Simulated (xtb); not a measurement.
xtb 6.7.1, GFN1-xTB: Cu(F)(nacnac)(dme) (CC1=CC(C)=[N](C)->[Cu]2([F])([N]1C)<-[O](C)CC[O]->2C), charge 0, multiplicity 2, 40 atoms. The geometry is a generated start, not checked to be a minimum at this level.

```json
{
 "run_flags": "--grad",
 "method": "GFN1-xTB",
 "--acc": "1 (default)",
 "--etemp (K)": "300 (default)",
 "basis_functions": "120",
 "valence_electrons": "107"
}
```

Charge 0 and multiplicity 2 are set for this test and not shown to be the ground state. GFN-xTB has no spin term: --uhf 1 sets the occupations alone.

One run each on 1 thread. Values of broydamp tried: 0.02, 0.05, 0.1, 0.2, 0.4 (default), 0.6, 0.8, 1.

How does the count of SCC iterations change with broydamp, and where is it least?

Fewest SCC iterations, within one of each other: 0.4 (default) with 11, 0.6 with 12. The count rises to 19 at 0.02. All converge to one solution.

| broydamp | SCC iterations | end |
|---|---|---|
| 0.02 | 19 | same solution |
| 0.05 | 17 | same solution |
| 0.1 | 16 | same solution |
| 0.2 | 13 | same solution |
| 0.4 (default) | 11 | same solution |
| 0.6 | 12 | same solution |
| 0.8 | 14 | same solution |
| 1 | 15 | same solution |
